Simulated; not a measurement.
# Rock-salt ZnS (model structure) (like a known high-pressure phase)

These are PBE-D4 (PAW) values and carry that method's errors.

Numerical settings: plane-wave cutoff 500 eV, 14×14×14 k mesh, Fermi–Dirac smearing 0.05 eV, scalar-relativistic PAW data made under PBE.

Cell (relaxed at this level):

ZnS is modelled in the cubic space group Fm-3m (No. 225), the rock salt structure, Pearson symbol cF8. Conventional cell: a = 5.038 Å, b = 5.038 Å, c = 5.038 Å, α = 90.00°, β = 90.00°, γ = 90.00°. Zn on 4a is coordinated by 6 S at 2.519 Å (octahedral). S on 4b has 6 Zn at 2.519 Å (octahedral). (Neighbours: up to the widest gap in distance over summed covalent radii, below 1.35, at either atom; cation-cation and far metal-metal contacts left out.)
(The calculation used a cell of 2 atoms; values per cell refer to that cell.)

| Item | Result |
|---|---|
| band gap | zero (no gap) |

It cost very roughly 16 core-seconds of CPU time.

A model structure was made by putting elements into a prototype or built by hand; it is no filed structure, need not be a known phase, and can be a saddle point held by its symmetry.
